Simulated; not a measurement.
Start of a relaxation of BeSe/ZnS zinc blende (001) superlattice Be7Zn5S6Se6 on BeSe, with like interfaces:

```xyz
24
Lattice="3.6615 0.0000 0.0000 0.0000 3.6615 0.0000 0.0000 0.0000 32.3295" Properties=species:S:1:pos:R:3 pbc="T T T"
Be     0.0000     0.0000     0.0000
Se     1.8308     0.0000     1.2945
Be     1.8308     1.8308     2.5890
Se     0.0000     1.8308     3.8835
Be     0.0000     0.0000     5.1780
Se     1.8308     0.0000     6.4724
Be     1.8308     1.8308     7.7669
Se     0.0000     1.8308     9.0614
Be     0.0000     0.0000    10.3559
Se     1.8308     0.0000    11.6504
Be     1.8308     1.8308    12.9449
Se     0.0000     1.8308    14.2394
Be     0.0000     0.0000    15.5339
S      1.8308     0.0000    16.8857
Zn     1.8308     1.8308    18.2949
S      0.0000     1.8308    19.7041
Zn     0.0000     0.0000    21.1133
S      1.8308     0.0000    22.5225
Zn     1.8308     1.8308    23.9317
S      0.0000     1.8308    25.3408
Zn     0.0000     0.0000    26.7500
S      1.8308     0.0000    28.1592
Zn     1.8308     1.8308    29.5684
S      0.0000     1.8308    30.9776
```

These are PBE (plane waves to 420 eV, PAW) values and carry that method's errors. Spin–orbit coupling is left out. Its k-point mesh 7×7×1, Fermi–Dirac width 0.01 eV.

Held fixed: cell quantities a, b, angles; free forces relaxed under 0.02 eV/Å.

What does it relax into, and how much energy is released?

The energy falls by 0.288 eV, and the end has space group P-4m2, which the start had and the run cannot lower.

```xyz
24
Lattice="3.6615 0.0000 0.0000 0.0000 3.6615 0.0000 0.0000 0.0000 32.1935" Properties=species:S:1:pos:R:3 pbc="T T T"
Be     0.0000     0.0000    -0.0366
Se     1.8308     0.0000     1.2642
Be     1.8308     1.8308     2.5564
Se     0.0000     1.8308     3.8511
Be     0.0000     0.0000     5.1455
Se     1.8308     0.0000     6.4398
Be     1.8308     1.8308     7.7343
Se     0.0000     1.8308     9.0287
Be     0.0000     0.0000    10.3230
Se     1.8308     0.0000    11.6174
Be     1.8308     1.8308    12.9122
Se     0.0000     1.8308    14.2043
Be     0.0000     0.0000    15.5051
S      1.8308     0.0000    16.6418
Zn     1.8308     1.8308    18.0914
S      0.0000     1.8308    19.5256
Zn     0.0000     0.0000    20.9607
S      1.8308     0.0000    22.3958
Zn     1.8308     1.8308    23.8310
S      0.0000     1.8308    25.2661
Zn     0.0000     0.0000    26.7013
S      1.8308     0.0000    28.1364
Zn     1.8308     1.8308    29.5706
S      0.0000     1.8308    31.0202
```
